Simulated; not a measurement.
This concerns the energy of configuration A over configuration B. The value is E(A) − E(B).

Cell A: a supercell of 96 sites of BaF2 (fluorite, Fm-3m) with Y on a Ba site (8 F at 2.25–2.38 Å); F off the lattice sites (3 Ba at 2.73 Å and 8 F at 2.79–3.18 Å); the closest two of these centres are 5.1 Å apart; spin state with PBE: run without spin, k-point mesh 2×2×2.
```yaml
crystal:
  lattice:
    - [12.49253, 0.00000, 0.00000]
    - [0.00000, 12.49253, 0.00000]
    - [0.00000, 0.00000, 12.49253]
  atoms:
    - { symbol: Y, position: [0.99809, 0.99809, 0.99809] }
    - { symbol: F, position: [0.12164, 0.38090, 0.38090] }
    - { symbol: F, position: [0.11816, 0.11816, 0.38649] }
    - { symbol: Ba, position: [0.01458, 0.24889, 0.24889] }
    - { symbol: F, position: [0.10229, 0.10229, 0.10229] }
    - { symbol: F, position: [0.11816, 0.38649, 0.11816] }
    - { symbol: Ba, position: [0.24889, 0.01458, 0.24889] }
    - { symbol: F, position: [0.38090, 0.38090, 0.12164] }
    - { symbol: F, position: [0.38649, 0.11816, 0.11816] }
    - { symbol: Ba, position: [0.24889, 0.24889, 0.01458] }
    - { symbol: F, position: [0.38090, 0.12164, 0.38090] }
    - { symbol: F, position: [0.37844, 0.37844, 0.37844] }
    - { symbol: Ba, position: [0.99838, 0.99838, 0.50227] }
    - { symbol: F, position: [0.12514, 0.37123, 0.87640] }
    - { symbol: F, position: [0.10779, 0.10779, 0.88782] }
    - { symbol: Ba, position: [0.00211, 0.24862, 0.75233] }
    - { symbol: F, position: [0.12496, 0.12496, 0.63023] }
    - { symbol: F, position: [0.12465, 0.37384, 0.62734] }
    - { symbol: Ba, position: [0.24862, 0.00211, 0.75233] }
    - { symbol: F, position: [0.37470, 0.37470, 0.62569] }
    - { symbol: F, position: [0.37384, 0.12465, 0.62734] }
    - { symbol: Ba, position: [0.24989, 0.24989, 0.49403] }
    - { symbol: F, position: [0.37123, 0.12514, 0.87640] }
    - { symbol: F, position: [0.37459, 0.37459, 0.87713] }
    - { symbol: Ba, position: [0.99838, 0.50227, 0.99838] }
    - { symbol: F, position: [0.12514, 0.87640, 0.37123] }
    - { symbol: F, position: [0.12465, 0.62734, 0.37384] }
    - { symbol: Ba, position: [0.00211, 0.75233, 0.24862] }
    - { symbol: F, position: [0.12496, 0.63023, 0.12496] }
    - { symbol: F, position: [0.10779, 0.88782, 0.10779] }
    - { symbol: Ba, position: [0.24989, 0.49403, 0.24989] }
    - { symbol: F, position: [0.37123, 0.87640, 0.12514] }
    - { symbol: F, position: [0.37384, 0.62734, 0.12465] }
    - { symbol: Ba, position: [0.24862, 0.75233, 0.00211] }
    - { symbol: F, position: [0.37470, 0.62569, 0.37470] }
    - { symbol: F, position: [0.37459, 0.87713, 0.37459] }
    - { symbol: Ba, position: [0.99958, 0.50128, 0.50128] }
    - { symbol: F, position: [0.10824, 0.88888, 0.88888] }
    - { symbol: F, position: [0.12479, 0.62853, 0.87489] }
    - { symbol: Ba, position: [0.00042, 0.75111, 0.75111] }
    - { symbol: F, position: [0.12460, 0.62668, 0.62668] }
    - { symbol: F, position: [0.12479, 0.87489, 0.62853] }
    - { symbol: Ba, position: [0.25030, 0.49805, 0.75115] }
    - { symbol: F, position: [0.37405, 0.87562, 0.62669] }
    - { symbol: F, position: [0.37472, 0.62521, 0.62521] }
    - { symbol: Ba, position: [0.25030, 0.75115, 0.49805] }
    - { symbol: F, position: [0.37405, 0.62669, 0.87562] }
    - { symbol: F, position: [0.37240, 0.87480, 0.87480] }
    - { symbol: Ba, position: [0.50227, 0.99838, 0.99838] }
    - { symbol: F, position: [0.62569, 0.37470, 0.37470] }
    - { symbol: F, position: [0.62734, 0.12465, 0.37384] }
    - { symbol: Ba, position: [0.49403, 0.24989, 0.24989] }
    - { symbol: F, position: [0.63023, 0.12496, 0.12496] }
    - { symbol: F, position: [0.62734, 0.37384, 0.12465] }
    - { symbol: Ba, position: [0.75233, 0.00211, 0.24862] }
    - { symbol: F, position: [0.87640, 0.37123, 0.12514] }
    - { symbol: F, position: [0.88782, 0.10779, 0.10779] }
    - { symbol: Ba, position: [0.75233, 0.24862, 0.00211] }
    - { symbol: F, position: [0.87640, 0.12514, 0.37123] }
    - { symbol: F, position: [0.87713, 0.37459, 0.37459] }
    - { symbol: Ba, position: [0.50128, 0.99958, 0.50128] }
    - { symbol: F, position: [0.62669, 0.37405, 0.87562] }
    - { symbol: F, position: [0.62853, 0.12479, 0.87489] }
    - { symbol: Ba, position: [0.49805, 0.25030, 0.75115] }
    - { symbol: F, position: [0.62668, 0.12460, 0.62668] }
    - { symbol: F, position: [0.62521, 0.37472, 0.62521] }
    - { symbol: Ba, position: [0.75111, 0.00042, 0.75111] }
    - { symbol: F, position: [0.87562, 0.37405, 0.62669] }
    - { symbol: F, position: [0.87489, 0.12479, 0.62853] }
    - { symbol: Ba, position: [0.75115, 0.25030, 0.49805] }
    - { symbol: F, position: [0.88888, 0.10824, 0.88888] }
    - { symbol: F, position: [0.87480, 0.37240, 0.87480] }
    - { symbol: Ba, position: [0.50128, 0.50128, 0.99958] }
    - { symbol: F, position: [0.62669, 0.87562, 0.37405] }
    - { symbol: F, position: [0.62521, 0.62521, 0.37472] }
    - { symbol: Ba, position: [0.49805, 0.75115, 0.25030] }
    - { symbol: F, position: [0.62668, 0.62668, 0.12460] }
    - { symbol: F, position: [0.62853, 0.87489, 0.12479] }
    - { symbol: Ba, position: [0.75115, 0.49805, 0.25030] }
    - { symbol: F, position: [0.88888, 0.88888, 0.10824] }
    - { symbol: F, position: [0.87489, 0.62853, 0.12479] }
    - { symbol: Ba, position: [0.75111, 0.75111, 0.00042] }
    - { symbol: F, position: [0.87562, 0.62669, 0.37405] }
    - { symbol: F, position: [0.87480, 0.87480, 0.37240] }
    - { symbol: Ba, position: [0.50032, 0.50032, 0.50032] }
    - { symbol: F, position: [0.62909, 0.87362, 0.87362] }
    - { symbol: F, position: [0.62657, 0.62657, 0.87464] }
    - { symbol: Ba, position: [0.49910, 0.74943, 0.74943] }
    - { symbol: F, position: [0.62523, 0.62523, 0.62523] }
    - { symbol: F, position: [0.62657, 0.87464, 0.62657] }
    - { symbol: Ba, position: [0.74943, 0.49910, 0.74943] }
    - { symbol: F, position: [0.87362, 0.87362, 0.62909] }
    - { symbol: F, position: [0.87464, 0.62657, 0.62657] }
    - { symbol: Ba, position: [0.74943, 0.74943, 0.49910] }
    - { symbol: F, position: [0.87362, 0.62909, 0.87362] }
    - { symbol: F, position: [0.88821, 0.88821, 0.88821] }
    - { symbol: F, position: [0.23166, 0.23166, 0.23166] }
```

Cell B: a supercell of 96 sites of BaF2 (fluorite, Fm-3m) with Y on a Ba site (8 F at 2.35–2.40 Å); F off the lattice sites (5 Ba at 2.74–2.96 Å and 8 F at 2.76–2.89 Å); the closest two of these centres are 3.4 Å apart; spin state with PBE: run without spin, k-point mesh 2×2×2.
```yaml
crystal:
  lattice:
    - [12.49253, 0.00000, 0.00000]
    - [0.00000, 12.49253, 0.00000]
    - [0.00000, 0.00000, 12.49253]
  atoms:
    - { symbol: Y, position: [0.99898, 0.00000, 0.00000] }
    - { symbol: F, position: [0.12437, 0.37374, 0.37374] }
    - { symbol: F, position: [0.12546, 0.12426, 0.37021] }
    - { symbol: Ba, position: [0.99949, 0.24869, 0.24869] }
    - { symbol: F, position: [0.09908, 0.11244, 0.11244] }
    - { symbol: F, position: [0.12546, 0.37021, 0.12426] }
    - { symbol: Ba, position: [0.24930, 0.00000, 0.23593] }
    - { symbol: F, position: [0.37367, 0.37426, 0.12434] }
    - { symbol: F, position: [0.38010, 0.13438, 0.13438] }
    - { symbol: Ba, position: [0.24930, 0.23593, 0.00000] }
    - { symbol: F, position: [0.37367, 0.12434, 0.37426] }
    - { symbol: F, position: [0.37492, 0.37564, 0.37564] }
    - { symbol: Ba, position: [0.00282, 0.00000, 0.50000] }
    - { symbol: F, position: [0.12546, 0.37021, 0.87574] }
    - { symbol: F, position: [0.09908, 0.11244, 0.88756] }
    - { symbol: Ba, position: [0.99949, 0.24869, 0.75131] }
    - { symbol: F, position: [0.12546, 0.12426, 0.62979] }
    - { symbol: F, position: [0.12437, 0.37374, 0.62626] }
    - { symbol: Ba, position: [0.24930, 0.00000, 0.76407] }
    - { symbol: F, position: [0.37492, 0.37564, 0.62436] }
    - { symbol: F, position: [0.37367, 0.12434, 0.62574] }
    - { symbol: Ba, position: [0.25053, 0.24786, 0.50000] }
    - { symbol: F, position: [0.38010, 0.13438, 0.86562] }
    - { symbol: F, position: [0.37367, 0.37426, 0.87566] }
    - { symbol: Ba, position: [0.00282, 0.50000, 0.00000] }
    - { symbol: F, position: [0.12546, 0.87574, 0.37021] }
    - { symbol: F, position: [0.12437, 0.62626, 0.37374] }
    - { symbol: Ba, position: [0.99949, 0.75131, 0.24869] }
    - { symbol: F, position: [0.12546, 0.62979, 0.12426] }
    - { symbol: F, position: [0.09908, 0.88756, 0.11244] }
    - { symbol: Ba, position: [0.25053, 0.50000, 0.24786] }
    - { symbol: F, position: [0.38010, 0.86562, 0.13438] }
    - { symbol: F, position: [0.37367, 0.62574, 0.12434] }
    - { symbol: Ba, position: [0.24930, 0.76407, 0.00000] }
    - { symbol: F, position: [0.37492, 0.62436, 0.37564] }
    - { symbol: F, position: [0.37367, 0.87566, 0.37426] }
    - { symbol: Ba, position: [0.00158, 0.50000, 0.50000] }
    - { symbol: F, position: [0.09908, 0.88756, 0.88756] }
    - { symbol: F, position: [0.12546, 0.62979, 0.87574] }
    - { symbol: Ba, position: [0.99949, 0.75131, 0.75131] }
    - { symbol: F, position: [0.12437, 0.62626, 0.62626] }
    - { symbol: F, position: [0.12546, 0.87574, 0.62979] }
    - { symbol: Ba, position: [0.25053, 0.50000, 0.75214] }
    - { symbol: F, position: [0.37367, 0.87566, 0.62574] }
    - { symbol: F, position: [0.37492, 0.62436, 0.62436] }
    - { symbol: Ba, position: [0.25053, 0.75214, 0.50000] }
    - { symbol: F, position: [0.37367, 0.62574, 0.87566] }
    - { symbol: F, position: [0.38010, 0.86562, 0.86562] }
    - { symbol: Ba, position: [0.48672, 0.00000, 0.00000] }
    - { symbol: F, position: [0.62761, 0.37625, 0.37625] }
    - { symbol: F, position: [0.62678, 0.12483, 0.37495] }
    - { symbol: Ba, position: [0.50182, 0.25237, 0.25237] }
    - { symbol: F, position: [0.62684, 0.12530, 0.12530] }
    - { symbol: F, position: [0.62678, 0.37495, 0.12483] }
    - { symbol: Ba, position: [0.74932, 0.00000, 0.24726] }
    - { symbol: F, position: [0.87571, 0.37244, 0.12447] }
    - { symbol: F, position: [0.88489, 0.10953, 0.10953] }
    - { symbol: Ba, position: [0.74932, 0.24726, 0.00000] }
    - { symbol: F, position: [0.87571, 0.12447, 0.37244] }
    - { symbol: F, position: [0.87625, 0.37417, 0.37417] }
    - { symbol: Ba, position: [0.49726, 0.00000, 0.50000] }
    - { symbol: F, position: [0.62678, 0.37495, 0.87517] }
    - { symbol: F, position: [0.62684, 0.12530, 0.87470] }
    - { symbol: Ba, position: [0.50182, 0.25237, 0.74763] }
    - { symbol: F, position: [0.62678, 0.12483, 0.62505] }
    - { symbol: F, position: [0.62761, 0.37625, 0.62375] }
    - { symbol: Ba, position: [0.74932, 0.00000, 0.75274] }
    - { symbol: F, position: [0.87625, 0.37417, 0.62583] }
    - { symbol: F, position: [0.87571, 0.12447, 0.62756] }
    - { symbol: Ba, position: [0.75102, 0.24947, 0.50000] }
    - { symbol: F, position: [0.88489, 0.10953, 0.89047] }
    - { symbol: F, position: [0.87571, 0.37244, 0.87553] }
    - { symbol: Ba, position: [0.49726, 0.50000, 0.00000] }
    - { symbol: F, position: [0.62678, 0.87517, 0.37495] }
    - { symbol: F, position: [0.62761, 0.62375, 0.37625] }
    - { symbol: Ba, position: [0.50182, 0.74763, 0.25237] }
    - { symbol: F, position: [0.62678, 0.62505, 0.12483] }
    - { symbol: F, position: [0.62684, 0.87470, 0.12530] }
    - { symbol: Ba, position: [0.75102, 0.50000, 0.24947] }
    - { symbol: F, position: [0.88489, 0.89047, 0.10953] }
    - { symbol: F, position: [0.87571, 0.62756, 0.12447] }
    - { symbol: Ba, position: [0.74932, 0.75274, 0.00000] }
    - { symbol: F, position: [0.87625, 0.62583, 0.37417] }
    - { symbol: F, position: [0.87571, 0.87553, 0.37244] }
    - { symbol: Ba, position: [0.50012, 0.50000, 0.50000] }
    - { symbol: F, position: [0.62684, 0.87470, 0.87470] }
    - { symbol: F, position: [0.62678, 0.62505, 0.87517] }
    - { symbol: Ba, position: [0.50182, 0.74763, 0.74763] }
    - { symbol: F, position: [0.62761, 0.62375, 0.62375] }
    - { symbol: F, position: [0.62678, 0.87517, 0.62505] }
    - { symbol: Ba, position: [0.75102, 0.50000, 0.75053] }
    - { symbol: F, position: [0.87571, 0.87553, 0.62756] }
    - { symbol: F, position: [0.87625, 0.62583, 0.62583] }
    - { symbol: Ba, position: [0.75102, 0.75053, 0.50000] }
    - { symbol: F, position: [0.87571, 0.62756, 0.87553] }
    - { symbol: F, position: [0.88489, 0.89047, 0.89047] }
    - { symbol: F, position: [0.26725, 0.00000, 0.00000] }
```

All numbers come from an electronic-structure code, plane waves with PAW, the program's default PAW set, cutoff 500 eV. The structures are at rest with PBE, within the held lattices; other levels are single points on them. Neutral cells; Fermi-Dirac smearing of at most 0.05 eV in the solids, energies taken to zero width. The lattices are those relaxed with PBE, so at other levels the solids can be strained. Larger cells are relaxed from a start prepared with the learned potential CHGNet, on a coarser mesh till forces fall under 0.03 eV/Å, which some starts already meet. A dispersion term (D3(BJ), or D4 for r2SCAN) was computed beside these levels and is taken off wherever the name lacks it. Nuclei at rest; no vibrational terms. No structure search was made; lower ones may exist. The runs are scalar-relativistic, without spin-orbit coupling. No correction for cell size. Cell A has symmetry R3m within 0.02 Å and got no random move, so less symmetric positions, which may lie lower, weren't tried. Cell B has symmetry P4mm within 0.02 Å and got no random move, so less symmetric positions, which may lie lower, weren't tried.

Problem. What is the computed value (r2SCAN)?

Solution. -0.32 eV for A less B, so A lies lower.
